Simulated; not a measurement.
**Hypothetical CsCl type NiO: thickness series**

The reference is NiO in the CsCl type structure (space group Pm-3m, No. 221; a = 2.6123 Å; ferromagnetic; a hypothetical phase, not in the database extracts checked). Axes: x, y, z lie along the cube axes.

Free-standing slabs (2 atom(s) a layer) normal to [110] with 15 Å of vacuum; in-plane cell held at bulk.

The values are results of PBE (PAW; 420 eV plane waves; scalar-relativistic without spin-orbit coupling), not measurements.

Notes on the quantities. excess energy per area of both faces: slab less bulk energy over the cell's area, counted once, so the sum for the two faces; not purely a surface energy here, since the inner layers of the thicker slabs buckle away from the bulk structure, which is held cubic; uncertain by up to 0.2 J/m², as much as it varies in this table; layer's space group: with vacuum.

| change | excess energy per area of both faces | layer's space group | thickness between the outermost nuclei | largest site moment | shortest interatomic distance |
|---|---|---|---|---|---|
| base | – | – | – | 1.45 μB | 2.262 Å |
| 1 layer | – | Pmmm (No. 47) | – | 1.26 μB | 2.262 Å |
| 2 layers | 1.2 J/m² | Pmma (No. 51) | 1.82 Å | 1.38 μB | 2.121 Å |
| 3 layers | 1.4 J/m² | Pmmm (No. 47) | 3.56 Å | ___ | ___ |
| 4 layers | 1.3 J/m² | Pmma (No. 51) | 5.40 Å | 1.51 μB | 2.154 Å |
| 5 layers | 1.3 J/m² | Pmmm (No. 47) | 7.27 Å | 1.51 μB | 2.134 Å |
| 6 layers | 1.2 J/m² | Pmma (No. 51) | 9.31 Å | 1.54 μB | 2.092 Å |

Q: Estimate the withheld entries. The series isn't smooth: both lie above their values at 2 and at 4 layers.

A: 
- 3 layers, largest site moment: 1.53 μB
- 3 layers, shortest interatomic distance: 2.185 Å

The excess energy carries the mismatch between the slab's and the bulk's meshes. No phonon test of stability was made. The base keeps a moment of 1.45 μB on its largest site; another magnetic solution may exist. No Hubbard U is applied and the magnetic state is the run's own (NiO ferromagnetic); small cells can't hold the antiferromagnetic order that many such compounds have, so gaps and moments can be off.
